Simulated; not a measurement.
## W2C, point defects

Take a 12-atom supercell of W₂C (space group P-3m1, No. 164) at its relaxed geometry as the base.

```xyz
12
Lattice="6.0177 0.0000 0.0000 -3.0088 5.2115 0.0000 3.0088 5.2115 4.6230" Properties=species:S:1:pos:R:3 pbc="T T T"
C      0.0000     0.0000     0.0000
C     -1.5044     2.6057     0.0000
C      3.0088     0.0000     0.0000
C      1.5044     2.6057     0.0000
W      6.0177     1.7372     1.1812
W      4.5132     4.3429     1.1812
W      3.0088     1.7372     1.1812
W      1.5044     4.3429     1.1812
W      4.5132     6.0800     3.4418
W      3.0088     8.6858     3.4418
W      1.5044     6.0800     3.4418
W      0.0000     8.6858     3.4418
```

One neutral defect a cell, atoms relaxed at fixed cell.

Method: PBEsol-D3(BJ), PAW, cutoff 420 eV, spin-orbit coupling left out.

| change | largest displacement of a host atom from its site in the perfect cell | pressure |
|---|---|---|
| perfect supercell | – | 0.0 GPa |
| C vacancy, symmetric start | 0.05 Å | -10.7 GPa |
| Be on a C site, symmetric start | 0.05 Å | 5.0 GPa |
| H interstitial (started 2.07 Å from the nearest host atom), symmetric start | 0.02 Å | 3.2 GPa |

In so small a cell the defect repeats every few ångströms: this is an ordered compound, not a dilute defect. The defect started on the symmetric site and kept its symmetry, so it may sit on a saddle. The final runs are not spin-polarised.
